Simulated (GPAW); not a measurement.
Refining one setting for KNbO3 (Amm2, 5 atoms in the cell)

```
KNbO3
1.0
    3.97100     0.00000     0.00000
    0.00000     2.84850     2.86000
    0.00000    -2.84850     2.86000
Nb K O
1 1 3
Cartesian
  0.00000   0.00000   0.00000
  1.98550   0.00000   2.95724
  1.98550   0.00000   0.12012
  0.00000   1.44704   1.63020
  0.00000  -1.44704   1.63020
```

Method of the run: PBEsol, GPAW PAW datasets PBEsol (made by gpaw-setup) (plane waves; GPAW 25.7.0).

The starting cell comes from a database of published, mostly measured structures (it also holds non-ambient and calculated ones), without a prior relaxation at this level. Spin polarisation is off.

Held fixed: mode = pw; ecut = 900 eV; xc = PBEsol; mesh shift (steps) = 0.5 0.5 0.5; occupations.name = methfessel-paxton; occupations.width = 0.2 eV; occupations.order = 0; symmetry.symmorphic = false; symmetry.tolerance = 0.0005; maxiter = 120.

One setting was refined from run 1 to run 8; energies are per atom, relative to the last run. A dash means that the gap isn't listed, not that the run is metallic (run 4 has its band edges at 4.714 and 7.432 eV).

```
run  ΔF (meV/atom)  largest force (eV/Å)  gap (eV)  plane waves
---  -------------  --------------------  --------  -----------
1          -1362.6                 7.442         –         3964
2            -87.9                 1.740         –         3972
3            -11.3                 0.361     2.871         3984
4            -1.24                 0.403         –         3979
5            -0.03                 0.441     2.346         3984
6             0.04                 0.452     2.350         3981
7             0.01                 0.452     2.196         3984
8             0.00                 0.452     2.216         3984
```

Question: Which keyword was swept?

Answer: kpts, over 1 1 1, 2 2 2, 3 3 3, 4 4 4, 5 5 5, 6 6 6, 7 7 7, 8 8 8 (with nbands, convergence.bands moved along).
